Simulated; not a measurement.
A structure of MoTe2 on HfS2 (HfS2 octahedral (1T); MoTe2 trigonal-prismatic (1H); facing atoms over hollows or bridges; layers strained to one cell) off equilibrium:

```
CELL_PARAMETERS angstrom
      3.61773     0.00000     0.00000
     -1.80887     3.13305     0.00000
      0.00000     0.00000    27.62000
ATOMIC_POSITIONS crystal
  S  0.66667 0.33333 0.32585
  Hf 0.00000 0.00000 0.37835
  S  0.33333 0.66667 0.43085
  Te 0.00000 0.00000 0.54308
  Mo 0.66667 0.33333 0.60862
  Te 0.00000 0.00000 0.67415
```

Computed with PBE (plane waves to 420 eV, PAW). Scalar-relativistic, without spin–orbit coupling; the runs are not spin-polarised. Its k-point mesh 9×9×1, Fermi–Dirac width 0.01 eV. A dipole correction is on.

Task: What forces act on the atoms (eV/Å, in the order given)?

Result: 
```json
[
 {"atom": "S1", "Fx": "0.000", "Fy": "0.000", "Fz": "-0.118"},
 {"atom": "Hf2", "Fx": "0.000", "Fy": "0.000", "Fz": "-0.176"},
 {"atom": "S3", "Fx": "0.000", "Fy": "0.000", "Fz": "0.051"},
 {"atom": "Te4", "Fx": "0.000", "Fy": "0.000", "Fz": "0.512"},
 {"atom": "Mo5", "Fx": "0.000", "Fy": "0.000", "Fz": "0.027"},
 {"atom": "Te6", "Fx": "0.000", "Fy": "0.000", "Fz": "-0.296"}
]
```
